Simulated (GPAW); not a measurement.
**Short convergence ladders for Rh (Fm-3m, 1 atom in the cell)**

```
CELL_PARAMETERS angstrom
      0.00000     1.90950     1.90950
      1.90950     0.00000     1.90950
      1.90950     1.90950     0.00000
ATOMIC_POSITIONS crystal
  Rh 0.00000 0.00000 0.00000
```

Base method: PBE, GPAW PAW datasets PBE (gpaw-data 1.0.1) (plane waves; GPAW).

Base settings: mode = pw; ecut = 550 eV; xc = PBE; kpts = 6 6 6; mesh shift (steps) = 0 0 0; occupations.name = fermi-dirac; occupations.width = 0.1 eV; nbands = -7; symmetry.symmorphic = false; symmetry.tolerance = 0.0005.

The count of work is k-points × plane waves × bands × iterations; it is no time. 

**The cutoff for other potential files**

In this ladder: setups = {Rh: 9}.

The second cell is the first with its lattice scaled by 0.98.

The mesh stays at the base's, so the ladder's end is converged at best in this setting alone.

Only quantities that move along the ladder and can be compared are tabulated.

| ecut | free energy less the last step's (meV/atom) | energy of the compressed cell less the first (meV/atom) | pressure (GPa) | count of work / last |
|---|---|---|---|---|
| 250 eV | 151.19 | 99.80 | 4.64 | 0.12 |
| 300 eV | 56.68 | 100.43 | 7.33 | 0.15 |
| 385 eV | 33.75 | 101.10 | 9.64 | 0.20 |
| 470 eV | 20.48 | 101.26 | 9.22 | 0.28 |
| 550 eV | 13.46 | 101.26 | 9.77 | 0.36 |
| 660 eV | 11.16 | 101.08 | 9.58 | 0.47 |
| 825 eV | 2.14 | 101.14 | 9.61 | 0.59 |
| 1100 eV | 0.00 | 101.17 | 9.84 | 1.0 |

Coarsest ecut that holds the free energy within 5 meV/atom of the last step, with all finer ones: 825 eV; the step before is off by 11 meV/atom.

Coarsest ecut that holds the pressure within 1 GPa of the last step, with all finer ones: 385 eV, at 0.20 of the last step's count of work; the step before is off by 2.5 GPa.

Coarsest ecut that holds the energy of the compressed cell less the first within 1 meV/atom of the last step, with all finer ones: 300 eV, at 0.15 of the last step's count of work; the step before is off by 1.4 meV/atom.

At the lowest cutoff the pressure lies 5.2 GPa under the last step's, the usual sign of Pulay stress in an incomplete plane-wave basis.

**The relaxed cell against the cutoff**

In this ladder: convergence.density = 1e-05 e/electron; optimizer = BFGS; fmax = 0.03 eV/Å.

The mesh stays at the base's, so the ladder's end is converged at best in this setting alone.

Only quantities that move along the ladder and can be compared are tabulated.

| ecut | relaxed volume (Å³/atom) | relaxation steps |
|---|---|---|
| 275 eV | 13.812 | 1 |
| 330 eV | 13.834 | 1 |
| 385 eV | 14.047 | 1 |
| 470 eV | 14.214 | 1 |
| 550 eV | 14.240 | 1 |
| 660 eV | 14.243 | 1 |
| 825 eV | 14.243 | 1 |
| 1100 eV | 14.243 | 1 |

Coarsest ecut that holds the relaxed volume within 0.014 Å³/atom of the last step, with all finer ones: 550 eV; the step before is off by 0.029 Å³/atom.

At the lowest cutoff the cell relaxes to a volume 3.0 % smaller than at the highest.

On the base run: the starting cell has typed, rounded lattice constants, without a prior relaxation at this level. Its lattice was rescaled by up to half a per cent. Spin polarisation is off. Without a gap this mesh is coarse (it stands for a supercell whose shortest vector is 16 Å).
